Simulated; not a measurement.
**TiC: response to strain**

Consider TiC in the rock salt structure (space group Fm-3m, No. 225; relaxed with 0.1 eV smearing).

```
TiC
1.0
    0.00000     2.16654     2.16654
    2.16654     0.00000     2.16654
    2.16654     2.16654     0.00000
Ti C
1 1
Direct
  0.00000   0.00000   0.00000
  0.50000   0.50000   0.50000
```

Cartesian axes are those of the cell as printed.

Strains are applied to the cell and any free atomic positions relax; under biaxial strain the out-of-plane vector relaxes too; under stress the whole cell relaxes.

Computed with Kohn–Sham DFT with the PBE functional, run with PAW and 420 eV plane waves, scalar-relativistic without spin-orbit coupling.

Notes on the quantities. energy relative to the base: free energy F.

| variant | volume per atom | energy relative to the base |
|---|---|---|
| base | 10.17 Å³ | 0 meV/atom |
| biaxial strain +2.90 %, plane normal [111], relaxed out of plane | [?] | [?] |
| uniaxial strain ε_zz = −0.52 % | 10.12 Å³ | +0.4 meV/atom |
| uniaxial strain ε_zz = +3.59 % | 10.53 Å³ | +18 meV/atom |
| uniaxial stress, 2 GPa tension along x | 10.20 Å³ | +0.3 meV/atom |

### Question
Some entries are withheld; estimate them.

### Answer

- biaxial strain +2.90 %, plane normal [111], relaxed out of plane, volume per atom: 10.59 Å³
- biaxial strain +2.90 %, plane normal [111], relaxed out of plane, energy relative to the base: +27 meV/atom

Beyond what the load breaks, stability against distortions was not tested. The base started in Pnma and relaxed to Fm-3m at this level. All final runs are without spin polarisation.
